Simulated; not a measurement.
The reference is HfSi (space group Pnma, No. 62; a = 6.8248 Å, b = 3.7573 Å, c = 5.2027 Å).

Computed with PBEsol (PAW; 420 eV plane waves; no SOC), earlier PAW set.

Before the change:

```
Quantity    Value
--------  -------
Band gap     zero
Pressure  0.0 GPa
```

The change: every lattice vector is shortened by 0.83 %, atoms relaxed at fixed cell.

Q: What happens to the energy relative to the base?

A: The energy rises by 5.3 meV/atom.

Q: How does this affect the band gap?

A: The band gap stays zero.

Q: How does this affect the pressure?

A: The pressure (mean of the normal stresses, compression positive) goes from zero to 4.2 GPa.

The cells carry an imposed strain or load. Stability against distortions was not tested. The final runs are not spin-polarised.
